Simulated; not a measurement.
Starting structure for Y on the 1x1 (100) surface of rock-salt TaC (cut with top plane C + Ta), one in a 2x2 cell, started at the site 'top C'.

Host crystal: rock-salt TaC, a metal or without a clear band gap (PBE).

```xyz
33
Lattice="6.3295 0.0000 0.0000 0.0000 6.3295 0.0000 0.0000 0.0000 26.0000" Properties=species:S:1:pos:R:3 pbc="T T T"
C      0.0000     0.0000     9.5911
C      0.0000     3.1647     9.5911
C      3.1647     0.0000     9.5911
C      3.1647     3.1647     9.5911
Ta     1.5824     1.5824     9.7813
Ta     1.5824     4.7471     9.7813
Ta     4.7471     1.5824     9.7813
Ta     4.7471     4.7471     9.7813
C      1.5824     1.5824    11.8334
C      1.5824     4.7471    11.8334
C      4.7471     1.5824    11.8334
C      4.7471     4.7471    11.8334
Ta     0.0000     0.0000    11.9516
Ta     0.0000     3.1647    11.9516
Ta     3.1647     0.0000    11.9516
Ta     3.1647     3.1647    11.9516
C      0.0000     0.0000    14.1666
C      0.0000     3.1647    14.1666
C      3.1647     0.0000    14.1666
C      3.1647     3.1647    14.1666
Ta     1.5824     1.5824    14.0484
Ta     1.5824     4.7471    14.0484
Ta     4.7471     1.5824    14.0484
Ta     4.7471     4.7471    14.0484
C      1.5824     1.5824    16.4089
C      1.5824     4.7471    16.4089
C      4.7471     1.5824    16.4089
C      4.7471     4.7471    16.4089
Ta     0.0000     0.0000    16.2187
Ta     0.0000     3.1647    16.2187
Ta     3.1647     0.0000    16.2187
Ta     3.1647     3.1647    16.2187
Y      1.5824     1.5824    19.1689
```

Calculation: PBE (plane waves to 420 eV, PAW).

Model: 33-atom slab, 6.8 Å thick at the start under the adsorbate (thin: gaps and levels are the slab's own), 5x5x1 mesh, Fermi-Dirac 0.1 eV, dipole correction, 16 atoms held, the rest relaxed; start symmetry kept, larger cells not searched; no spin, no spin-orbit, no U, no dispersion correction. Held atoms (counted from 1): 1, 2, 3, 4, 5, 6, 7, 8, 9, 10, 11, 12, 13, 14, 15, 16.

Which atoms move most when this structure relaxes, how far, and what energy is gained?

the energy falls by 0.89 eV. At the end it is bonded to C + 4 Ta. In PBE it is, or lies within 0.03 eV of, the lowest of the starts that converged. Moves over a fifth of the largest (Å, atoms counted from 1):

```
atom    Δx    Δy     Δz
----  ----  ----  -----
Y33   0.00  0.00  -0.52
Ta21  0.00  0.00   0.11
```

Path of the relaxation:

```
step  E − E_final (eV)  largest force component (eV/Å)
----  ----------------  ------------------------------
1                0.886                           2.090
2                0.375                           1.806
3                0.065                           0.732
4                0.019                           0.583
5                0.002                           0.146
6                0.001                           0.058
7                0.000                           0.005
```
